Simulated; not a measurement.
Symmetric slabs, relaxed from ideal cuts in 1x1 cells, of GeO2: ionisation potential (eV) by functional, in the program (plane waves, PAW). All structures are PBE's; the other columns are single points with references at the same level. No spin-orbit coupling, Hubbard U or dispersion. HSE06 ran on coarser k-meshes, which may carry part of its shift. A star marks a polymorph or high-symmetry phase that is not the 0 K ground state.

| system | PBE | LDA | PBEsol | RPBE | r2SCAN | HSE06 |
|---|---|---|---|---|---|---|
| rutile GeO2 (101) (cut with 2 O on top), ideal cut with outer spacing 0.75 Å | 7.17 | 7.48 | ? | 7.04 | 7.61 | 8.52 |
| rutile GeO2 (100) (cut with O on top), ideal cut with outer spacing 0.87 Å | 8.10 | 8.39 | 8.11 | 8.00 | ? | 9.57 |
| quartz-type GeO2* (10-10) (cut with O on top), ideal cut with outer spacing 0.44 Å | 8.23 | 8.53 | ? | 8.12 | 8.68 | 9.57 |
| rutile GeO2 (110) (cut with O on top), ideal cut with outer spacing 1.22 Å | 7.77 | 8.07 | 7.78 | 7.65 | 8.30 | 9.25 |
| quartz-type GeO2* (10-11) (cut with O on top), ideal cut with outer spacing 0.45 Å | 9.00 | 9.32 | 9.03 | 8.88 | 9.45 | 10.36 |
| rutile GeO2 (001) (cut with Ge + 2 O on top), ideal cut with outer spacing 1.45 Å | 6.79 | ? | 6.81 | 6.66 | 7.21 | 8.08 |

Fill in the missing entries.


- rutile GeO2 (101) (cut with 2 O on top), ideal cut with outer spacing 0.75 Å, PBEsol: 7.19
- rutile GeO2 (100) (cut with O on top), ideal cut with outer spacing 0.87 Å, r2SCAN: 8.63
- quartz-type GeO2* (10-10) (cut with O on top), ideal cut with outer spacing 0.44 Å, PBEsol: 8.25
- rutile GeO2 (001) (cut with Ge + 2 O on top), ideal cut with outer spacing 1.45 Å, LDA: 7.10

All rows are faces of one oxide, GeO2, so the shifts needn't hold for other oxides. Mean shift from PBE over these rows: LDA 0.31 eV (from 0.29 to 0.32, 6 rows); PBEsol 0.02 eV (from 0.01 to 0.03, 6 rows); RPBE -0.12 eV (from -0.13 to -0.11, 6 rows); r2SCAN 0.47 eV (from 0.42 to 0.53, 6 rows); HSE06 1.38 eV (from 1.29 to 1.48, 6 rows).

The program is a first-principles code.
